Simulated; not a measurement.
**(GaAs)6/(InAs)6 zinc blende (001) superlattice on InAs**

A (001) superlattice of 6 double layers of GaAs and 6 of InAs (both in the zinc blende type), in-plane lattice that of InAs; the cell holds Ga6As12In6.

Levels used, each named beside its values: PBE (plane waves to 420 eV, PAW); r2SCAN (plane waves to 500 eV, PAW); HSE06 with spin-orbit coupling (plane waves to 420 eV, PAW). Geometries and values that name no level are of the first. Values not marked SOC have no spin–orbit coupling; PBE leaves bulk InAs without a gap, its s-like conduction level lying below the p-like valence top, so the superlattice's PBE gap can lie between bands in the wrong order and needn't be smaller than that of HSE06. Its k-point mesh 7×7×1, Fermi–Dirac width 0.01 eV. HSE06 ran on meshes of its own (4×4×1); its edges and gaps are taken over the mesh and over extra points off it, mostly where PBE has its edges.

* **period**: 34.57 Å
* **in-plane lattice vector**: 4.378 Å
* **strain of bulk GaAs held on this lattice, in plane and along the normal**: +7.75 %, then -6.93 %
* **PBE gap of the superlattice over the mesh and listed points off it**: 0.20 eV
* **r2SCAN gap of the superlattice over the mesh and listed points off it**: 0.21 eV
* **HSE06+SOC gap of the superlattice over the mesh and listed points off it**: 0.15 eV

```
CELL_PARAMETERS angstrom
      4.37775     0.00000     0.00000
      0.00000     4.37775     0.00000
      0.00000     0.00000    34.56589
ATOMIC_POSITIONS crystal
  Ga 0.00000 0.00000 0.00147
  As 0.50000 0.00000 0.04023
  Ga 0.50000 0.50000 0.07890
  As 0.00000 0.50000 0.11760
  Ga 0.00000 0.00000 0.15627
  As 0.50000 0.00000 0.19494
  Ga 0.50000 0.50000 0.23361
  As 0.00000 0.50000 0.27227
  Ga 0.00000 0.00000 0.31097
  As 0.50000 0.00000 0.34964
  Ga 0.50000 0.50000 0.38840
  As 0.00000 0.50000 0.42681
  In 0.00000 0.00000 0.47162
  As 0.50000 0.00000 0.51621
  In 0.50000 0.50000 0.56087
  As 0.00000 0.50000 0.60555
  In 0.00000 0.00000 0.65024
  As 0.50000 0.00000 0.69494
  In 0.50000 0.50000 0.73963
  As 0.00000 0.50000 0.78433
  In 0.00000 0.00000 0.82900
  As 0.50000 0.00000 0.87366
  In 0.50000 0.50000 0.91825
  As 0.00000 0.50000 0.96306
```
